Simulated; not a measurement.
Consider the formation energy of V_Al in Al (fcc, Fm-3m). Reaction: 107 Al (fcc) → cell A.

A: a supercell of 108 sites of Al (fcc, Fm-3m) with one empty Al site amid 12 Al; spin state with PBE: run without spin.

Method: PAW, neutral cells at 0 K with nuclei at rest, on structures from PBE. The program runs with its default PAW set. Other levels take these structures. The lattices are those relaxed with PBE, so at other levels the solids can be strained, which adds to the spread. Larger cells are relaxed from a start prepared with the learned potential CHGNet, on a coarser mesh till forces fall under 0.03 eV/Å, which some starts already meet. A dispersion term (D3(BJ), or D4 for r2SCAN) was computed beside these levels and is taken off wherever the name lacks it. The PAW files were made for PBE and serve at the other functionals too. Space groups of crystals are read within 0.01 Å. Mesh and cell size may move defect energies by 0.1 eV or more. Cell A has symmetry Pm-3m within 0.02 Å and got no random move, so less symmetric positions, which may lie lower, weren't tried.

Measured vacancy formation enthalpy: 0.66 eV (as tabulated in arXiv:2112.11585). It comes from high temperatures and an isolated vacancy, so it sets the scale and ranks no level.

**Question.** What do the levels (PBE, LDA, PBEsol, RPBE, r2SCAN) give beside the measured value?

**Answer.** 
```csv
Level,computed (eV),computed less measured
PBE,0.65,-0.01
LDA,0.81,0.15
PBEsol,0.80,0.14
RPBE,0.58,-0.08
r2SCAN,0.78,0.12
```

The levels shown span 0.23 eV, from RPBE (0.58) to LDA (0.81).
